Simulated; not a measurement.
**One base run on a (100) slab of FeSi (cut from a parent of space group no. 198; 16 atoms in the cell) and variants with one or two settings moved**

```yaml
crystal:
  lattice:
    - [4.33838, 0.00000, 0.00000]
    - [0.00000, 4.33838, 0.00000]
    - [0.00000, 0.00000, 21.59900]
  atoms:
    - { symbol: Fe, position: [0.63691, 0.36309, 0.47210] }
    - { symbol: Fe, position: [0.36309, 0.86309, 0.42600] }
    - { symbol: Fe, position: [0.86309, 0.63691, 0.37019] }
    - { symbol: Fe, position: [0.13691, 0.13691, 0.32409] }
    - { symbol: Fe, position: [0.63691, 0.36309, 0.67591] }
    - { symbol: Fe, position: [0.36309, 0.86309, 0.62981] }
    - { symbol: Fe, position: [0.86309, 0.63691, 0.57400] }
    - { symbol: Fe, position: [0.13691, 0.13691, 0.52790] }
    - { symbol: Si, position: [0.34130, 0.65870, 0.32853] }
    - { symbol: Si, position: [0.65870, 0.15870, 0.36575] }
    - { symbol: Si, position: [0.15870, 0.34130, 0.43044] }
    - { symbol: Si, position: [0.84130, 0.84130, 0.46766] }
    - { symbol: Si, position: [0.34130, 0.65870, 0.53235] }
    - { symbol: Si, position: [0.65870, 0.15870, 0.56956] }
    - { symbol: Si, position: [0.15870, 0.34130, 0.63426] }
    - { symbol: Si, position: [0.84130, 0.84130, 0.67147] }
```

Base run A: the program with revPBE, PAW files made with PBE, self-consistent single point.

Its settings: basis.ecutwfc = 30.9 Ry; kpoints.mp_grid.grid = 3 3 1; hamiltonian.xc = revpbe; hamiltonian.pseudopotentials = {kind: paw} (the program's default PAW files); scf.occupations.method = gaussian; scf.occupations.width = 0.01 Ry; efield.axis = 3; efield.dipole_correction = true.

The starting cell comes from a database of computed structures (which also holds hypothetical and non-ambient phases and stackings), without a prior relaxation at this level. The slab is cut from that crystal, and its faces are unrelaxed. Its lattice was rescaled in the plane by a random factor within 2.5 % of one. Spin polarisation is off. In the base run, forces exceed 1 eV/Å. Without a gap this mesh is coarse (it stands for a supercell whose shortest in-plane vector is 13 Å).

ΔF is the free energy per atom less that of run A. A dash stands where there is no value to compare (another energy zero or no entropy term, no result, no spin, no clean gap, or a mesh too coarse for one). Absolute energies have different zeros for different potentials, functionals, Hubbard and dispersion terms and are not compared across them.

```csv
run,change,ΔF (meV/atom),largest force (eV/Å),k-points
A,base,0.00,1.329,5
B,kpoints.mp_grid.shift: default → 0.5 0.5 0,-0.40,1.238,5
C,scf.occupations.width: 0.01 Ry → 0.0001 Ry,6.0,1.326,5
D,scf.convergence.dr2_threshold: default (1e-07 eV) → 0.01 eV,0.32,1.339,5
E,hamiltonian.dispersion: default → d4 [revPBE-D4],–,1.172,5
F,crystal.symmetry.detect: default → false,0.00,1.329,5
G,vacuum of 12 angstrom (first run: 14 Å); efield.axis: 3 → default; efield.dipole_correction: true → default,0.00,1.329,4
H,scf.eigensolver.kind: default (the program chose band_cg) → davidson,0.00,1.329,5
I,scf.mixing.preconditioner: default (the program chose LDOS) → kerker; scf.mixing.q_tf: default → 3,0.00,1.329,5
J,scf.mixing.algorithm: default (the program chose MSR1) → broyden; scf.mixing.beta: default → 0.1,0.00,1.329,5
```

Run C against A: The free energy goes up by 6.0 meV/atom and the largest force moves little (1.329 to 1.326 eV/Å).

Run B against A: The free energy is nearly the same (within 1 meV/atom) and the largest force goes from 1.329 to 1.238 eV/Å.

Keys are those of the program.
